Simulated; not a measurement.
Start from LiTaO$_{3}$ (space group R3c, No. 161; a = 5.192 Å, c = 13.922 Å (hexagonal axes)).

(Cell as relaxed with PBE.)

Levels (PAW): PBE (420 eV, no spin-orbit coupling); r2SCAN (500 eV, no spin-orbit coupling).

Each level relaxes its own structure.

```
base                      PBE    r2SCAN
-------------------  --------  --------
volume per atom      10.83 Å³  10.51 Å³
lattice parameter a   5.192 Å   5.137 Å
```

Now apply this change: every lattice vector is stretched by 3.88 %, atoms relaxed at fixed cell.

| quantity | PBE | r2SCAN |
|---|---|---|
| pressure (mean of the normal stresses, compression positive) | -8.22 GPa | -10.11 GPa |
| largest internal atomic displacement | 0.179 Å | 0.159 Å |
| energy relative to the base (free energy F) | +43 meV/atom | +49 meV/atom |

PBE's pressure lies 1.899 GPa above r2SCAN's; PBE's largest internal atomic displacement lies 0.020 Å above r2SCAN's; PBE's energy relative to the base lies 5.9 meV/atom below r2SCAN's. Neither level is exact; r2SCAN is the comparison here, not a measurement.

The cells carry an imposed strain or load. No phonon test of stability was made.
